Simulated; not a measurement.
By hand: formation energy of CaC8Cl (P-6m2) from the elements

Subject: the formation energy of CaC8Cl (P-6m2) from the elements. Reaction: Ca (fcc) + 8 C (graphite) + 1/2 Cl2 (gas) → CaC8Cl (P-6m2). Negative: the products are lower in energy. The value is per atom of the solid.

CaC8Cl (P-6m2), 10 atoms in the cell; this is a structure built by hand that this text hasn't matched to a measured one. Conventional cell: a = b = 4.949 Å, c = 5.864 Å, α = β = 90.00°, γ = 120.00°.

Setting: static, neutral cells (PAW) whose structures rest at the PBE+D3(BJ) level. The program runs with its default PAW set. Other levels take these structures. The lattices are those relaxed with PBE+D3(BJ), so at other levels the solids can be strained, which adds to the spread.

Total energies of the cells in eV, at zero smearing width. They compare only within one column; the weights balance every element.

```csv
cell,atoms,weight,r2SCAN+D4,RPBE
CaC8Cl (P-6m2),10,+2,-4922.67930,-4924.98786
Ca (fcc),1,−2,-1821.68896,-1821.19189
C (graphite),4,−4,-1006.96431,-1008.87576
Cl2 (gas),2,−1,-2167.03971,-2166.61720
```

r2SCAN+D4: 2 × (-4922.67930) − 2 × (-1821.68896) − 4 × (-1006.96431) − (-2167.03971) = -7.084 eV; dividing by 20 atoms gives -0.35 eV/atom.

RPBE: 2 × (-4924.98786) − 2 × (-1821.19189) − 4 × (-1008.87576) − (-2166.61720) = -5.472 eV; dividing by 20 atoms gives -0.27 eV/atom.

What follows from the r2SCAN+D4 value: A formula unit of CaC8Cl has 10 atoms, so it forms with -0.3542 × 10 = -3.542 eV, or -341.7 kJ/mol at 96.485 kJ/mol per eV.
